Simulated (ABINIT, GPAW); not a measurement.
An ABINIT input for a self-consistent single point of Si₂W (P1, 3 atoms in the cell) (DFT, PBE, plane waves, PAW (JTH v2.0 PBE PAW)):

```
# Si2W, JTH v2.0 PBE PAW
pp_dirpath "./"
pseudos "Si.GGA_PBE-JTH.xml, W.GGA_PBE-JTH.xml"
acell 3*1.0 Angstrom
rprim
        -1.6073650000    1.6073650000    3.9010300000
         1.6073650000   -1.6073650000    3.9010300000
         1.6073650000    1.6073650000   -3.9010300000
natom 3
ntypat 2
znucl 14 74
typat 1 1 2
xred
         0.3336250000    0.3391570000    0.0022180000
         0.6659380000    0.6631070000    0.9961960000
         0.0004370000    0.9977350000    0.0015850000
ecut 20 Ha
pawecutdg 40 Ha
pawxcdev 0
ixc 11
occopt 3
tsmear 0.00367493
nband 16
kptopt 1
ngkpt 7 7 9
nshiftk 1
shiftk 0 0 0
nstep 80
toldfe 1.0e-09
prtwf 0
prtden 0
enunit 1
```

Question: Write the same calculation as an input for GPAW.

Answer: One input that does it (others would too):

```python
from ase import Atoms
from ase.units import GPa
from gpaw import GPAW, PW, FermiDirac

atoms = Atoms(['Si', 'Si', 'W'],
              cell=[[-1.607365, 1.607365, 3.901030],
                    [1.607365, -1.607365, 3.901030],
                    [1.607365, 1.607365, -3.901030]],
              scaled_positions=[[0.333625, 0.339157, 0.002218],
                                [0.665938, 0.663107, -0.003804],
                                [0.000437, -0.002265, 0.001585]],
              pbc=True)

calc = GPAW(mode=PW(600),
            xc='PBE',
            kpts=(7, 7, 9),
            occupations=FermiDirac(0.1),
            nbands=-11,
            convergence={'forces': 0.001},
            symmetry={'symmorphic': False, 'tolerance': 0.0005},
            maxiter=120)

atoms.calc = calc

energy = atoms.get_potential_energy()
print('Energy (eV):', round(energy, 6))
forces = atoms.get_forces()
print('Forces (eV/Ang):')
print(forces.round(5))
stress = atoms.get_stress()
print('Stress (GPa, Voigt):', (stress / GPa).round(4))
```

Basis, cutoffs, solver keys and any potentials are the target program's own. This input uses DFT PBE, plane waves, GPAW PAW datasets PBE (gpaw-data 1.0.1).

The starting cell comes from a database of computed structures (which also holds hypothetical and non-ambient phases and stackings), without a prior relaxation at this level. Its atoms were displaced at random from the sites of space group no. 139.
